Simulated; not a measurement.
**NaCl under a change: uniaxial strain ε_zz = +3.00 %**

The reference is NaCl in the rock salt structure (space group Fm-3m, No. 225; a = 5.6955 Å). Axes: x, y, z lie along the cube axes.

Modification: the cell is stretched by 3.00 % along z with no lateral relaxation, atoms relaxed at fixed cell.

Calculations: PBE, no SOC. Γ-centred 10×10×10 mesh, Fermi–Dirac width 0.05 eV.

The volume per atom goes up by 0.693 Å³, from 23.09 Å³ to 23.79 Å³ and the energy increases by 2.7 meV/atom. The band gap decreases by 0.121 eV to 4.87 eV and the gap character stays direct at Γ. The electron mass becomes 0.41 mₑ (at Γ) (base: 0.40 mₑ (at Γ)) and the valence-band top at Γ (three highest levels, from the VBM) goes from 0.00, 0.00, 0.00 eV to 0.00, -0.02, -0.02 eV. The stress (xx, yy, zz, yz, xz, xy; compression positive) is (-0.33, -0.33, -1.15, 0.00, 0.00, 0.00) GPa.

Masses are band curvatures over ±0.01 Å⁻¹ around the edge. No phonon test of stability was made. Labels are those of the standard path for the cell's own space group.
